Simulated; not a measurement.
```yaml
crystal:
  lattice:
    - [4.69860, 0.00000, 0.00000]
    - [-2.34930, 4.06910, 0.00000]
    - [0.00000, 0.00000, 23.10684]
  atoms:
    - { symbol: Hg, position: [0.00000, 0.00000, 0.99990] }
    - { symbol: Te, position: [0.00000, 0.00000, 0.12506] }
    - { symbol: Hg, position: [0.66667, 0.33333, 0.16681] }
    - { symbol: Te, position: [0.66667, 0.33333, 0.29132] }
    - { symbol: Hg, position: [0.33333, 0.66667, 0.33306] }
    - { symbol: Te, position: [0.33333, 0.66667, 0.45819] }
    - { symbol: Hg, position: [0.66667, 0.33333, 0.50002] }
    - { symbol: Te, position: [0.66667, 0.33333, 0.62504] }
    - { symbol: Hg, position: [0.33333, 0.66667, 0.66686] }
    - { symbol: Te, position: [0.33333, 0.66667, 0.79192] }
    - { symbol: Hg, position: [0.66667, 0.33333, 0.83365] }
    - { symbol: Te, position: [0.66667, 0.33333, 0.95816] }
```

Values marked by level come from PBE (plane waves to 420 eV, PAW); HSE06 (plane waves to 420 eV, PAW). Geometries and values that name no level are of the first. Spin–orbit coupling is left out; with elements this heavy it can move edges by tenths of an eV. Its k-point mesh 12×12×2, Fermi–Dirac width 0.01 eV. HSE06 ran on meshes of its own (6×6×1); its edges and gaps are taken over the mesh and over extra points off it, mostly where PBE has its edges.

**Question.** Which polytype is this, and how does it compare with the cubic form?

**Answer.** HgTe 6H (hchhhc), stacking ACBCBC, hexagonality 67 %, space group P3m1 (a stacking that need not occur in nature); +5.8 meV/atom against 3C, layer spacing over a = 0.8196 (ideal 0.8165), PBE gap 0.00 eV, HSE06 gap 0.00 eV.
